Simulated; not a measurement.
# A computed series for FeSi2: response to strain

The reference is FeSi$_{2}$ (space group P4/mmm, No. 123; a = 2.677 Å, c = 5.106 Å; not spin-polarised; relaxed with 0.1 eV smearing). Axes: x, y, z lie along a, b, c of the conventional cell.

Strains are applied to the cell and any free atomic positions relax; under biaxial strain the out-of-plane vector relaxes too.

The values are results of PBEsol, scalar-relativistic without spin-orbit coupling, not measurements.

Notes on the quantities. pressure: mean of the normal stresses, compression positive; energy relative to the base: free energy F.

| change | pressure | volume per atom | energy relative to the base |
|---|---|---|---|
| base | 0.0 GPa | 12.20 Å³ | 0 meV/atom |
| biaxial strain +2.30 %, plane normal [001], relaxed out of plane | ___ | ___ | – |
| uniaxial strain ε_xx = −0.40 % | 0.7 GPa | 12.15 Å³ | +0.2 meV/atom |
| uniaxial strain ε_yy = +0.67 % | -1.2 GPa | 12.28 Å³ | +0.6 meV/atom |
| tensor shear ε_xy = +1.95 % | 0.3 GPa | 12.20 Å³ | +7.4 meV/atom |
| tensor shear ε_xz = +0.81 % | 0.0 GPa | 12.20 Å³ | +1.2 meV/atom |

Q: Some entries are withheld; estimate them.

A: 
- biaxial strain +2.30 %, plane normal [001], relaxed out of plane, pressure: -5.6 GPa
- biaxial strain +2.30 %, plane normal [001], relaxed out of plane, volume per atom: 12.65 Å³

No phonon test of stability was made. Starting moments died away, wholly or in part, for the base; another magnetic solution may exist. All final runs are without spin polarisation.
